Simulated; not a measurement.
Consider HgS in the zinc blende structure (space group F-43m, No. 216; a = 5.876 Å). Axes: x, y, z lie along the cube axes.

Calculations: PBEsol/PAW, no spin-orbit coupling.

For the base:

```
Item                             Value
-----------------------------  -------
Shortest interatomic distance  2.544 Å
Pressure                       0.0 GPa
```

Modification: biaxial strain +1.50 %, plane normal [001], relaxed out of plane (Cartesian); in-plane vectors clamped, the third vector and the atoms free.

### Question
What does the calculation give for the shortest interatomic distance after the change?

### Answer
The shortest interatomic distance increases by 0.006 Å (2.544 Å → 2.550 Å).

### Question
Estimate the effect on the pressure.

### Answer
The pressure (mean of the normal stresses, compression positive) goes from zero to -0.4 GPa.

### Question
How does this affect the energy relative to the base?

### Answer
The energy grows by 1.4 meV/atom.

### Question
How does this affect the valley order?

### Answer
The valley order (the lowest conduction-band minima on the path, energy above the VBM, named in the base's zone) is Γ 0.03 eV; L along [1-1-1] 1.46 eV. In the base, the filled and empty bands touch at Γ, so it has no gap at this level.

Spin-orbit coupling, missing from the scalar runs, can matter with Hg. Stability against distortions was not tested. All final runs are without spin polarisation. The 0.03 eV at Γ is smaller than the smearing width (0.05 eV) and shouldn't be read as a reliable gap.
